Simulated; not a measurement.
Consider the energy of the free Au(111) sheet (cell A) over Au (fcc, Fm-3m). Reaction: 2 Au (fcc) → cell A. A negative value means that the right-hand side lies lower. The value is per atom of the right-hand side.

Cell A: a sheet of composition Au2 laid out as a (111) plane of Au (fcc, Fm-3m), 2 atoms, hexagonal cell of 2.94 Å (7.5 Å²), symmetry P-3m1 within 0.02 Å, 2.5 Å thick under 16 Å of vacuum, in-plane vectors held at the crystal's; planes from bottom to top: Au × 2; all atoms within 0.5 Å of the crystal's sites, in a cell too small to show a reconstruction; a model cell; spin state with PBE: run without spin, k-point mesh 18×18×1.
```xyz
2
Lattice="2.9403 0.0000 0.0000 1.4701 2.5463 0.0000 0.0000 0.0000 18.4007" Properties=species:S:1:pos:R:3 pbc="T T T"
Au     2.9403     1.6976     7.9613
Au     0.0000     0.0000    10.4395
```

Reference: Au (fcc, Fm-3m), 1 atom in the cell, the relaxed perfect crystal repeated, atoms not moved again, k-point mesh 18×18×19 on the run's own vectors.

Computed with an electronic-structure code (plane waves, PAW), its PAW set soft_1, cutoff 420 eV, 500 eV for r2SCAN. The structures are at rest with PBE, within the held lattices; other levels are single points on them. Neutral cells; Fermi-Dirac smearing of at most 0.10 eV in the solids, energies taken to zero width. The lattices are those relaxed with PBE or held as stated, so at other levels the solids can be strained, which adds to the spread. A dispersion term (D3(BJ), or D4 for r2SCAN) was computed beside these levels and is taken off wherever the name lacks it. Space groups of crystals are read within 0.01 Å. Nuclei at rest; no vibrational terms. Spin-orbit coupling is left out. Cell A has symmetry P-3m1 within 0.02 Å and got no random move, so less symmetric positions, which may lie lower, weren't tried.

Task: Estimate the value that r2SCAN returns for this input.

Result: 423 meV/atom, for 2 Au (fcc) → cell A.

Task: List the value at the remaining levels and say how far they part.

Result: 
```
Level  value (meV/atom)  less r2SCAN
-----  ----------------  -----------
PBE                 328          -95
```

The levels shown span 95 meV/atom, from PBE (328) to r2SCAN (423).

The program is a code for electronic structure.
